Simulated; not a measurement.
Start from Au in the fcc (Cu type) structure (space group Fm-3m, No. 225; a = 4.158 Å; relaxed with 0.1 eV smearing). Axes: x, y, z lie along the cube axes.

Method: PBE/PAW, spin-orbit coupling left out.

Now apply this change: the cell is compressed by 2.00 % along z with no lateral relaxation; the atoms relax in the strained cell.

Problem. Predict the stress tensor and what it implies for the stiffness.

Solution. Stress of the strained cell less that of the base (GPa, compression positive):
```
    2.9     0.0     0.0
    0.0     2.9     0.0
    0.0     0.0     3.2
```

Then −Δσ_ii/ε with ε = -0.0200 gives secant stiffness values (nonlinear terms included at this strain): C33 ≈ 162 GPa, C13 ≈ 145 GPa and C23 ≈ 145 GPa.

No phonon test of stability was made.
